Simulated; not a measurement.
Structure of liquid or glassy (it is in mid-quench) Mo$_{14}$S$_{42}$ (periodic cell): The frame is taken from the quench, at a set temperature of 1035 K (mean kinetic temperature of the ramp that ends there 1095 K), run with the CHGNet potential and a short-range wall. The volume is set by the preparation, not predicted. It is a model cell: composition and starting density were chosen by hand, and all elements were melted together. Levels lie close to the Fermi energy in this frame, and no moments were tried. The stretch lasted under a few ps.

```
CELL_PARAMETERS angstrom
     10.69125     0.00000     0.00000
      0.00000    10.69125     0.00000
      0.00000     0.00000    10.69125
ATOMIC_POSITIONS crystal
  Mo 0.22590 0.46218 0.20664
  Mo 0.43341 0.36459 0.06384
  Mo 0.74776 0.68904 0.74469
  Mo 0.58347 0.48713 0.85447
  Mo 0.21753 0.79240 0.36739
  Mo 0.63857 0.53915 0.11120
  Mo 0.36812 0.88746 0.67539
  Mo 0.48364 0.14533 0.71085
  Mo 0.64561 0.92073 0.71050
  Mo 0.03688 0.02288 0.29022
  Mo 0.50906 0.72133 0.23205
  Mo 0.13894 0.30181 0.02340
  Mo 0.11427 0.96682 0.55320
  Mo 0.95074 0.82974 0.65887
  S  0.51621 0.71194 0.71293
  S  0.40904 0.31811 0.83161
  S  0.30241 0.15201 0.08892
  S  0.87593 0.57611 0.11611
  S  0.99823 0.14914 0.48207
  S  0.83493 0.13529 0.35627
  S  0.42729 0.75253 0.44636
  S  0.23759 0.10123 0.69644
  S  0.61974 0.27330 0.47310
  S  0.22819 0.49655 0.96650
  S  0.44114 0.98016 0.84424
  S  0.12996 0.91402 0.11462
  S  0.07332 0.31676 0.22437
  S  0.74425 0.81121 0.56822
  S  0.50407 0.49984 0.27296
  S  0.09758 0.58630 0.36254
  S  0.48506 0.90442 0.12351
  S  0.35235 0.69503 0.82506
  S  0.72550 0.75995 0.24109
  S  0.48604 0.00071 0.53875
  S  0.63755 0.66956 0.94307
  S  0.96996 0.65056 0.82270
  S  0.96442 0.86477 0.40924
  S  0.64261 0.34598 0.02485
  S  0.02456 0.02510 0.74129
  S  0.44409 0.28414 0.52492
  S  0.69631 0.10882 0.82043
  S  0.93906 0.57305 0.65423
  S  0.17402 0.76490 0.59557
  S  0.62065 0.93149 0.25769
  S  0.24927 0.47632 0.43013
  S  0.94424 0.96272 0.10206
  S  0.34185 0.27432 0.24561
  S  0.28253 0.69351 0.18074
  S  0.81002 0.45508 0.24166
  S  0.70587 0.11782 0.62258
  S  0.23596 0.01250 0.37106
  S  0.09222 0.31419 0.78505
  S  0.78489 0.43250 0.77599
  S  0.64488 0.48975 0.64796
  S  0.95804 0.25900 0.92316
  S  0.83554 0.86326 0.83377
```

The numbers are results of PBE-D3(BJ), scalar-relativistic without spin-orbit coupling (plane waves to 420 eV, PAW), not measurements. Sampling: one k-point at (1/4, 1/4, 1/4); Fermi-Dirac width 0.1 eV; no spin polarisation. One k-point is coarse where levels lie close to the Fermi energy, as here: forces can move by some tenths of an eV/Å on a denser mesh.

Question: What static pressure (without the ions' kinetic part) does the frame have on this sampling and cutoff?

Answer: 0.49 GPa

Question: Give the DFT forces beside those of the CHGNet potential, and the mean absolute difference of the components.

Answer: 
```json
[
 {"atom": "Mo1", "Fx": "0.08", "Fy": "0.05", "Fz": "-0.70", "Fx CHGNet": "0.59", "Fy CHGNet": "0.70", "Fz CHGNet": "-0.85"},
 {"atom": "Mo2", "Fx": "-3.08", "Fy": "0.10", "Fz": "-1.53", "Fx CHGNet": "-1.90", "Fy CHGNet": "0.33", "Fz CHGNet": "-1.00"},
 {"atom": "Mo3", "Fx": "0.99", "Fy": "-3.72", "Fz": "1.27", "Fx CHGNet": "-0.09", "Fy CHGNet": "-2.46", "Fz CHGNet": "0.58"},
 {"atom": "Mo4", "Fx": "-0.80", "Fy": "-1.88", "Fz": "1.74", "Fx CHGNet": "-0.51", "Fy CHGNet": "-1.34", "Fz CHGNet": "0.36"},
 {"atom": "Mo5", "Fx": "1.05", "Fy": "-1.12", "Fz": "0.82", "Fx CHGNet": "-0.37", "Fy CHGNet": "0.22", "Fz CHGNet": "-0.05"},
 {"atom": "Mo6", "Fx": "3.37", "Fy": "0.45", "Fz": "0.89", "Fx CHGNet": "1.48", "Fy CHGNet": "0.48", "Fz CHGNet": "0.70"},
 {"atom": "Mo7", "Fx": "-2.07", "Fy": "0.56", "Fz": "-1.35", "Fx CHGNet": "-0.87", "Fy CHGNet": "0.06", "Fz CHGNet": "-0.38"},
 {"atom": "Mo8", "Fx": "1.25", "Fy": "-1.16", "Fz": "-0.60", "Fx CHGNet": "0.66", "Fy CHGNet": "-0.41", "Fz CHGNet": "-0.38"},
 {"atom": "Mo9", "Fx": "-2.87", "Fy": "2.89", "Fz": "2.33", "Fx CHGNet": "-1.95", "Fy CHGNet": "1.13", "Fz CHGNet": "1.69"},
 {"atom": "Mo10", "Fx": "-1.54", "Fy": "0.23", "Fz": "0.78", "Fx CHGNet": "-0.64", "Fy CHGNet": "0.05", "Fz CHGNet": "0.49"},
 {"atom": "Mo11", "Fx": "-1.19", "Fy": "0.59", "Fz": "2.18", "Fx CHGNet": "-0.78", "Fy CHGNet": "0.14", "Fz CHGNet": "1.74"},
 {"atom": "Mo12", "Fx": "2.08", "Fy": "0.80", "Fz": "-0.80", "Fx CHGNet": "1.40", "Fy CHGNet": "0.55", "Fz CHGNet": "-0.49"},
 {"atom": "Mo13", "Fx": "1.47", "Fy": "2.99", "Fz": "-1.44", "Fx CHGNet": "1.14", "Fy CHGNet": "1.39", "Fz CHGNet": "-0.72"},
 {"atom": "Mo14", "Fx": "-0.30", "Fy": "-1.80", "Fz": "0.89", "Fx CHGNet": "-0.04", "Fy CHGNet": "-1.36", "Fz CHGNet": "-0.28"},
 {"atom": "S15", "Fx": "-1.35", "Fy": "0.12", "Fz": "-0.83", "Fx CHGNet": "-1.13", "Fy CHGNet": "0.94", "Fz CHGNet": "-0.09"},
 {"atom": "S16", "Fx": "0.94", "Fy": "1.26", "Fz": "0.38", "Fx CHGNet": "0.91", "Fy CHGNet": "1.00", "Fz CHGNet": "0.94"},
 {"atom": "S17", "Fx": "0.11", "Fy": "1.27", "Fz": "-0.63", "Fx CHGNet": "0.26", "Fy CHGNet": "1.69", "Fz CHGNet": "-0.35"},
 {"atom": "S18", "Fx": "-0.46", "Fy": "0.20", "Fz": "-0.72", "Fx CHGNet": "-0.47", "Fy CHGNet": "0.11", "Fz CHGNet": "-0.36"},
 {"atom": "S19", "Fx": "-0.90", "Fy": "1.29", "Fz": "-1.45", "Fx CHGNet": "-1.49", "Fy CHGNet": "0.61", "Fz CHGNet": "-1.34"},
 {"atom": "S20", "Fx": "2.00", "Fy": "-0.61", "Fz": "0.53", "Fx CHGNet": "2.21", "Fy CHGNet": "-0.43", "Fz CHGNet": "0.36"},
 {"atom": "S21", "Fx": "-0.88", "Fy": "-0.22", "Fz": "-1.24", "Fx CHGNet": "-0.13", "Fy CHGNet": "-0.47", "Fz CHGNet": "-1.07"},
 {"atom": "S22", "Fx": "1.37", "Fy": "-0.83", "Fz": "-0.26", "Fx CHGNet": "1.11", "Fy CHGNet": "-1.10", "Fz CHGNet": "-0.49"},
 {"atom": "S23", "Fx": "0.69", "Fy": "0.43", "Fz": "-1.25", "Fx CHGNet": "0.19", "Fy CHGNet": "-0.17", "Fz CHGNet": "-0.09"},
 {"atom": "S24", "Fx": "0.97", "Fy": "-1.29", "Fz": "2.52", "Fx CHGNet": "0.44", "Fy CHGNet": "-1.41", "Fz CHGNet": "1.85"},
 {"atom": "S25", "Fx": "1.17", "Fy": "-0.35", "Fz": "2.11", "Fx CHGNet": "0.73", "Fy CHGNet": "-0.26", "Fz CHGNet": "1.18"},
 {"atom": "S26", "Fx": "-0.59", "Fy": "0.55", "Fz": "-0.04", "Fx CHGNet": "-0.58", "Fy CHGNet": "0.14", "Fz CHGNet": "0.13"},
 {"atom": "S27", "Fx": "-1.49", "Fy": "-0.45", "Fz": "0.02", "Fx CHGNet": "-1.08", "Fy CHGNet": "-0.36", "Fz CHGNet": "-0.27"},
 {"atom": "S28", "Fx": "1.23", "Fy": "-1.20", "Fz": "-3.12", "Fx CHGNet": "0.76", "Fy CHGNet": "-0.73", "Fz CHGNet": "-2.79"},
 {"atom": "S29", "Fx": "-0.73", "Fy": "-0.20", "Fz": "-0.33", "Fx CHGNet": "-0.57", "Fy CHGNet": "-0.07", "Fz CHGNet": "-0.65"},
 {"atom": "S30", "Fx": "0.57", "Fy": "-0.24", "Fz": "0.27", "Fx CHGNet": "0.73", "Fy CHGNet": "-0.61", "Fz CHGNet": "0.09"},
 {"atom": "S31", "Fx": "0.13", "Fy": "0.52", "Fz": "-0.71", "Fx CHGNet": "-0.20", "Fy CHGNet": "0.69", "Fz CHGNet": "-0.61"},
 {"atom": "S32", "Fx": "0.79", "Fy": "0.48", "Fz": "-0.15", "Fx CHGNet": "0.94", "Fy CHGNet": "0.35", "Fz CHGNet": "-0.50"},
 {"atom": "S33", "Fx": "0.25", "Fy": "0.07", "Fz": "-0.20", "Fx CHGNet": "-0.04", "Fy CHGNet": "-0.08", "Fz CHGNet": "-0.23"},
 {"atom": "S34", "Fx": "0.64", "Fy": "-0.54", "Fz": "-0.33", "Fx CHGNet": "0.30", "Fy CHGNet": "-0.31", "Fz CHGNet": "0.04"},
 {"atom": "S35", "Fx": "-0.57", "Fy": "1.54", "Fz": "0.25", "Fx CHGNet": "0.19", "Fy CHGNet": "1.14", "Fz CHGNet": "0.52"},
 {"atom": "S36", "Fx": "0.10", "Fy": "0.46", "Fz": "-0.36", "Fx CHGNet": "0.42", "Fy CHGNet": "0.07", "Fz CHGNet": "-0.24"},
 {"atom": "S37", "Fx": "0.90", "Fy": "-1.24", "Fz": "-0.37", "Fx CHGNet": "0.27", "Fy CHGNet": "-0.97", "Fz CHGNet": "0.49"},
 {"atom": "S38", "Fx": "0.29", "Fy": "-1.37", "Fz": "-0.71", "Fx CHGNet": "0.41", "Fy CHGNet": "-0.88", "Fz CHGNet": "-0.55"},
 {"atom": "S39", "Fx": "-0.90", "Fy": "-1.06", "Fz": "0.39", "Fx CHGNet": "-0.19", "Fy CHGNet": "-0.35", "Fz CHGNet": "0.41"},
 {"atom": "S40", "Fx": "-1.11", "Fy": "0.12", "Fz": "0.45", "Fx CHGNet": "-0.62", "Fy CHGNet": "-0.07", "Fz CHGNet": "0.42"},
 {"atom": "S41", "Fx": "-0.68", "Fy": "0.61", "Fz": "-0.15", "Fx CHGNet": "-0.56", "Fy CHGNet": "0.58", "Fz CHGNet": "-0.32"},
 {"atom": "S42", "Fx": "0.21", "Fy": "1.25", "Fz": "-1.36", "Fx CHGNet": "0.15", "Fy CHGNet": "0.97", "Fz CHGNet": "-0.41"},
 {"atom": "S43", "Fx": "0.55", "Fy": "-0.65", "Fz": "0.32", "Fx CHGNet": "0.09", "Fy CHGNet": "-0.50", "Fz CHGNet": "0.37"},
 {"atom": "S44", "Fx": "-0.29", "Fy": "-0.14", "Fz": "0.22", "Fx CHGNet": "-0.09", "Fy CHGNet": "-0.94", "Fz CHGNet": "-0.08"},
 {"atom": "S45", "Fx": "-0.93", "Fy": "0.49", "Fz": "0.03", "Fx CHGNet": "-0.83", "Fy CHGNet": "0.72", "Fz CHGNet": "0.21"},
 {"atom": "S46", "Fx": "-0.08", "Fy": "0.08", "Fz": "-0.29", "Fx CHGNet": "0.10", "Fy CHGNet": "0.06", "Fz CHGNet": "-0.26"},
 {"atom": "S47", "Fx": "0.99", "Fy": "-0.02", "Fz": "0.00", "Fx CHGNet": "0.29", "Fy CHGNet": "-0.64", "Fz CHGNet": "-0.50"},
 {"atom": "S48", "Fx": "0.30", "Fy": "-0.41", "Fz": "-0.47", "Fx CHGNet": "0.09", "Fy CHGNet": "-0.17", "Fz CHGNet": "-0.23"},
 {"atom": "S49", "Fx": "-0.57", "Fy": "-0.36", "Fz": "0.70", "Fx CHGNet": "-0.35", "Fy CHGNet": "-0.10", "Fz CHGNet": "0.20"},
 {"atom": "S50", "Fx": "0.03", "Fy": "0.81", "Fz": "0.84", "Fx CHGNet": "0.26", "Fy CHGNet": "0.46", "Fz CHGNet": "0.67"},
 {"atom": "S51", "Fx": "1.50", "Fy": "0.15", "Fz": "0.09", "Fx CHGNet": "1.18", "Fy CHGNet": "0.30", "Fz CHGNet": "-0.07"},
 {"atom": "S52", "Fx": "-0.74", "Fy": "-0.54", "Fz": "1.21", "Fx CHGNet": "-0.95", "Fy CHGNet": "-0.06", "Fz CHGNet": "2.00"},
 {"atom": "S53", "Fx": "-1.31", "Fy": "-0.85", "Fz": "0.22", "Fx CHGNet": "-1.51", "Fy CHGNet": "0.16", "Fz CHGNet": "-0.23"},
 {"atom": "S54", "Fx": "0.94", "Fy": "-0.01", "Fz": "-1.01", "Fx CHGNet": "0.64", "Fy CHGNet": "-0.45", "Fz CHGNet": "-0.13"},
 {"atom": "S55", "Fx": "-0.05", "Fy": "0.23", "Fz": "-0.63", "Fx CHGNet": "0.90", "Fy CHGNet": "0.29", "Fz CHGNet": "-0.77"},
 {"atom": "S56", "Fx": "-1.52", "Fy": "1.68", "Fz": "1.54", "Fx CHGNet": "-0.90", "Fy CHGNet": "1.40", "Fz CHGNet": "1.31"}
]
```
(forces in eV/Å)
Mean absolute difference 0.434 eV/Å against an r.m.s. DFT component of 1.13 eV/Å.
